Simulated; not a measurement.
ZnF2: response to strain

The reference is ZnF2 in the rutile structure (space group P4_2/mnm, No. 136).

ZnF₂ is taken in the tetragonal space group P4₂/mnm (No. 136), the rutile structure, Pearson symbol tP6. Cell: a = b = 4.8011 Å, c = 3.1749 Å, α = β = γ = 90.00°. Zn on 2a is coordinated by 6 F at 2.067–2.070 Å (octahedral). F on 4f sees 3 Zn at 2.067–2.070 Å (trigonal planar). (Neighbours: up to the widest gap in distance over summed covalent radii, below 1.35, at either atom; cation-cation and far metal-metal contacts left out.)

Strains are applied to the cell and any free atomic positions relax.

Level of theory: PBE, PAW, 420 eV (no spin-orbit coupling).

Notes on the quantities. energy relative to the base: free energy F.

```tsv
case	largest internal atomic displacement	band gap	volume per atom	energy relative to the base
base	–	3.52 eV	12.20 Å³	0 meV/atom
isotropic strain +0.60 %	–	3.49 eV	12.42 Å³	+1.2 meV/atom
isotropic strain +1.20 %	0.011 Å	3.45 eV	12.64 Å³	+4.6 meV/atom
isotropic strain +1.80 %	0.019 Å	3.42 eV	12.87 Å³	+10 meV/atom
isotropic strain +2.40 %	0.025 Å	3.38 eV	13.10 Å³	+18 meV/atom
isotropic strain +3.00 %	0.034 Å	3.35 eV	13.33 Å³	+27 meV/atom
```

No phonon test of stability was made.
